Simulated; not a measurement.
An ideal cubic perovskite cell is held by its symmetry; such compounds can tilt or shift off centre at room temperature.

Tunnelling through a barrier is set by its complex band structure: the current falls as exp(−2κd) with the smallest κ.

```
CELL_PARAMETERS angstrom
      3.88967     0.00000     0.00000
      0.00000     3.88967     0.00000
      0.00000     0.00000     3.88967
ATOMIC_POSITIONS crystal
  Ti 0.50000 0.50000 0.50000
  Pb 0.00000 0.00000 0.00000
  O  0.50000 0.00000 0.50000
  O  0.00000 0.50000 0.50000
  O  0.50000 0.50000 0.00000
```

Space group of this cell: Pm-3m, cubic perovskite. The cell is strained (all lengths scaled by 0.98); by r2SCAN its mean pressure is 7.2 GPa.

Transport runs along the normal of the first two printed cell vectors, the (001) plane of the conventional cell.

The gap is the functional's own. No spin-orbit coupling. Mid-gap values are interpolated on the energy grid.

Estimate the band gap and the smallest decay constant κ at mid-gap that r2SCAN returns for this system.

Gap 1.87 eV on a 8×8×8 mesh; κ = 0.192 1/Å, at the zone centre.
